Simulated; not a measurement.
Some atoms of an NVE trajectory of LiF (rock salt), cell Li32F32, started from the crystal [in the run: it stayed crystalline; mean temperature 1010 K (target 1030 K); density 2.42 g/cm³, volume +9 % from the start crystal's; mean pressure 0.8 GPa against a target of 0]; time step 1.5 fs, velocity Verlet. Level of theory: r2SCAN (plane waves, PAW). On the run's last frame a denser k-mesh moved the forces by 0.003 eV/Å rms, the static pressure by -0.09 GPa and the free energy by -1 meV/atom, which is about how far such values are converged.

```
atom  mass (u)                 x y z (Å)                      v (Å/fs)                 F (eV/Å)
----  --------  ------------------------  ----------------------------  -----------------------
F21     18.998  1.56802 3.68643 -0.56081   0.008955 0.009642 -0.011793   -0.1878 -0.2243 0.5539
Li26     6.940   0.07027 5.46270 6.15486  -0.002204 0.001188 -0.006890  -1.2376 -0.0926 -1.0491
F29     18.998   1.58945 3.85456 3.65092  0.005969 -0.000183 -0.005873   -0.3155 -0.9490 1.1081
Li44     6.940   5.62015 1.55332 3.61538    0.000871 0.026793 0.009443   -0.5314 -0.0671 0.1111
F46     18.998   5.95941 1.62071 5.95111   -0.004124 0.000284 0.007035   -0.5732 0.0909 -0.5054
Li49     6.940  4.05866 3.69886 -0.47141   -0.010480 0.004220 0.011952    -0.3355 0.0168 0.2734
Li52     6.940  5.75057 5.81738 -0.39812  -0.007070 -0.003776 0.010505    0.1284 0.1351 -0.2948
F54     18.998   5.93511 5.65344 1.84100  -0.000912 0.000594 -0.014005    -0.2424 0.2196 0.2876
```

Give their positions one step later.

x' = x + vΔt + FΔt²/(2m), with 1 eV/(Å·u) = 0.0096485 Å/fs².
```tsv
atom	x' y' z' (Å)
F21	1.58134 3.70076 -0.57818
Li26	0.06503 5.46434 6.14288
F29	1.59823 3.85375 3.64275
Li44	5.62063 1.59341 3.62972
F46	5.95290 1.62119 5.96137
Li49	4.04242 3.70521 -0.45306
Li52	5.74016 5.81193 -0.38282
F54	5.93360 5.65446 1.82016
```
